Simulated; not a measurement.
A structure of BaSi2 (BaSi2 type start, 24-atom cell) (held in this type by symmetry, stable or not) off equilibrium:

```xyz
24
Lattice="0.0000 -6.7873 0.0000 -9.0269 0.0000 0.0000 0.0000 0.0000 -11.6451" Properties=species:S:1:pos:R:3 pbc="T T T"
Ba    -1.4376    -5.0904    -1.1065
Ba    -7.5893    -1.6968   -10.5386
Ba    -3.0758    -1.6968    -6.9291
Ba    -5.9511    -5.0904    -4.7161
Ba    -8.8959    -5.0904    -8.0678
Ba    -0.1310    -1.6968    -3.5774
Ba    -4.6444    -1.6968    -2.2452
Ba    -4.3825    -5.0904    -9.4000
Si    -1.7606    -2.8912    -9.9681
Si    -7.2663    -3.8961    -1.6770
Si    -2.7529    -3.8961    -4.1456
Si    -6.2741    -2.8912    -7.4996
Si    -6.2741    -0.5025    -7.4996
Si    -2.7529    -6.2848    -4.1456
Si    -7.2663    -6.2848    -1.6770
Si    -1.7606    -0.5025    -9.9681
Si    -6.3107    -1.6968    -5.4367
Si    -2.7162    -5.0904    -6.2085
Si    -7.2297    -5.0904   -11.2592
Si    -1.7973    -1.6968    -0.3859
Si    -8.2536    -1.6968    -6.8658
Si    -0.7733    -5.0904    -4.7794
Si    -5.2868    -5.0904    -1.0432
Si    -3.7401    -1.6968   -10.6020
```

All values below come from PBE (plane waves to 420 eV, PAW). No spin–orbit coupling. Its k-point mesh 3×3×2, Fermi–Dirac width 0.01 eV.

Task: What forces act on the atoms (eV/Å, in the order given), and what is the pressure?

Result: 
```csv
atom,Fx,Fy,Fz
Ba1,0.058,0.000,-0.003
Ba2,-0.058,0.000,0.003
Ba3,-0.058,0.000,-0.003
Ba4,0.058,0.000,0.003
Ba5,-0.031,0.000,0.009
Ba6,0.031,0.000,-0.009
Ba7,0.031,0.000,0.009
Ba8,-0.031,0.000,-0.009
Si9,0.152,-0.317,0.192
Si10,-0.152,0.317,-0.192
Si11,-0.152,0.317,0.192
Si12,0.152,-0.317,-0.192
Si13,0.152,0.317,-0.192
Si14,-0.152,-0.317,0.192
Si15,-0.152,-0.317,-0.192
Si16,0.152,0.317,0.192
Si17,0.133,0.000,0.383
Si18,-0.133,0.000,-0.383
Si19,-0.133,0.000,0.383
Si20,0.133,0.000,-0.383
Si21,-0.382,0.000,-0.014
Si22,0.382,0.000,0.014
Si23,0.382,0.000,-0.014
Si24,-0.382,0.000,0.014
```

Pressure: -0.02 GPa.
